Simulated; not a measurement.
```
NiTi
1.0
    2.87630     0.00060    -0.27569
   -0.00046     3.96325     0.00378
   -0.92113    -0.00464     4.75094
Ti Ni
2 2
Direct
  0.36169   0.25000   0.71422
  0.63831   0.75000   0.28578
  0.91843   0.75000   0.82991
  0.08157   0.25000   0.17009
```

Method: PBEsol, DFPT electron-phonon coupling, linearised Boltzmann equation, smearing 0.20 eV, k spacing 0.2 Å⁻¹, phonons solved on a 5×4×3 q mesh; geometry: relaxed with this functional, without spin-orbit coupling.

The run solved the phonons by linear response and then gave no resistivity. What stopped it?

An imaginary mode of 5i cm⁻¹ at q = (0.094, 0.000, -0.050) in reciprocal-lattice units, so harmonic scattering rates are undefined. That q lies near the zone centre and off the solved mesh, on which every mode is real. So small an imaginary frequency can come from the interpolation, the k mesh or the smearing alone, and doesn't show that the crystal is unstable.

Spin-orbit coupling is left out.

Formula and space group known from diffraction (Crystallography Open Database), not checked to be the room-temperature form: TiNi (P2_1/m). Treated as nonmagnetic (a ferromagnetic start lost its moment, other orders weren't tried): TiNi (P2_1/m).
